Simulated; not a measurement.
Take C in the diamond structure (space group Fd-3m, No. 227) as the base.

```
C
1.0
    0.00000     1.78579     1.78579
    1.78579     0.00000     1.78579
    1.78579     1.78579     0.00000
C
2
Direct
  0.00000   0.00000   0.00000
  0.25000   0.25000   0.25000
```

Cartesian axes are those of the cell as printed.

Method: Kohn–Sham DFT with the PBE functional, run with PAW and 420 eV plane waves, no spin-orbit coupling.

Base values:

| Property | Value |
|---|---|
| Valley order | a point along ⟨100⟩, about 1.2 Å⁻¹ from Γ 4.13 eV |
| Valence-band top at Γ | 0.00, 0.00, 0.00 eV |
| Shortest interatomic distance | 1.547 Å |

Perturbation: biaxial strain −1.00 %, plane normal [001], relaxed out of plane (Cartesian); in-plane vectors clamped, the third vector and the atoms free.

Q: Predict the new valley order.

A: The valley order (the lowest conduction-band minima on the path, energy above the VBM, named in the base's zone) changes from a point along ⟨100⟩, about 1.2 Å⁻¹ from Γ 4.13 eV to a point along [100], about 1.3 Å⁻¹ from Γ 4.01 eV; a point along [001], about 1.2 Å⁻¹ from Γ 4.30 eV.

Q: What does the calculation give for the ratio −ε⊥/ε∥ after the change?

A: The ratio −ε⊥/ε∥ comes out as 0.24.

Q: How does this affect the valence-band top at Γ?

A: The valence-band top at Γ (three highest levels, from the VBM) goes from 0.00, 0.00, 0.00 eV to 0.00, 0.00, -0.19 eV.

Q: What happens to the shortest interatomic distance?

A: The shortest interatomic distance falls by 0.0091 Å, from 1.547 Å to 1.537 Å.

Q: Estimate the effect on the in-plane stress.

A: The mean in-plane stress (compression positive) amounts to +11.9 GPa.

The levels and masses belong to the bands next to the band gap. Whether these cells are dynamically stable was not tested.
